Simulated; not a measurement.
PbSe (Cmcm, No. 63, 4 atoms in the cell; start mp-1063670; high-pressure phase), treated with PBEsol (PAW).

Run with plane-wave cutoff 500 eV, 10×10×10 k mesh, gaussian smearing 0.02 eV, scalar-relativistic PAW data made under PBE.

Cell (relaxed at this level):

```
PbSe
1.0
    2.11857    -5.90484     0.00000
    2.11857     5.90484     0.00000
    0.00000     0.00000     4.41629
Pb Se
2 2
Direct
  0.62771   0.37229   0.75000
  0.37229   0.62771   0.25000
  0.86637   0.13363   0.75000
  0.13363   0.86637   0.25000
```

### Question
Estimate the band gap that the calculation returns.

### Answer

* **band gap**: 0.70 eV (on the SCF k mesh)

Note: the relaxation could not lower the start's symmetry, so the cell can be a saddle point above a distorted one.

Spin–orbit coupling is not included; with these elements it can move the gap by several tenths of an eV or more.

Static lattice: no zero-point or thermal effects.

A start named mp-… is a Materials Project structure, which need not be a measured phase.
